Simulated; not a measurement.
The starting structures come from a database of crystals and need not be the phases stable at ambient conditions.

 Where the default PAW files enter, the runs use the earlier of the program's two default sets.

Crystal: RbAu (Pm-3m, CsCl type, not sure to be the ambient phase, 2 atoms a cell, 34.6 Å³ an atom); both levels run on this one cell.

Complex bands along the normal of (001) by the program (plane waves, PAW, no spin-orbit coupling). r2SCAN gives a gap of 0.55 eV and a slowest mid-gap decay of 0.092 1/Å.

What does PBE give on the same cell, and what does that do to the current through 2 nm?

Gap 0.25 eV, κ = 0.061 1/Å. The mid-gap transmission through 2 nm changes by exp(2 × 20 × (0.092 − 0.061)) = a factor of 3.5 against r2SCAN.

The program is a code for electronic structure.
